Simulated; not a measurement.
Substrate model: Si(100) 2x1 dimer surface, one row of 4 dimers, 5 layers, bottom layer H-capped and fixed, every top atom capped by F; cell 7.7 x 15.3 Å; about 7 Å thick over its heavy atoms, 24 atoms held; the lower dihydride is canted and the layers over it are shifted sideways by a few tenths of an Å, alike in all states. All values below come from PBE-D3(BJ) (plane waves to 420 eV, PAW). Sampling: 2x1x1 k points. The slab states were run without spin polarisation. Slab thickness, cell and mesh are as stated and are not converged limits. All energies are electronic energies at 0 K, without vibrations. Relaxed states are local minima reached from one prepared geometry each.

One SiH2Cl2 a cell is brought to Si(100)-2x1:F. Relaxed result near the molecule:

```
atom    x (Å)   y (Å)   z (Å)
------  -----  ------  ------
F(60)   4.620   8.249   9.110
F(61)   8.798   8.247   9.111
F(62)   8.763  12.180   9.116
F(63)   4.656  12.180   9.114
Si(a0)  6.707   9.620  10.983
Cl(a1)  8.396  10.327  11.915
Cl(a2)  5.026  10.333  11.921
H(a3)   6.703   8.141  11.061
H(a4)   6.706  10.134   9.587
```

Problem. What is the adsorption energy against the free SiH2Cl2 and the slab before, and how much of it is dispersion?

Solution. -0.29 eV (negative: bound); the D3 term gives -0.31 eV of it. Its closest contact to the surface is H(a4) to F(60) at 2.85 Å; no covalent or hydrogen bond holds it, so it is physisorbed.
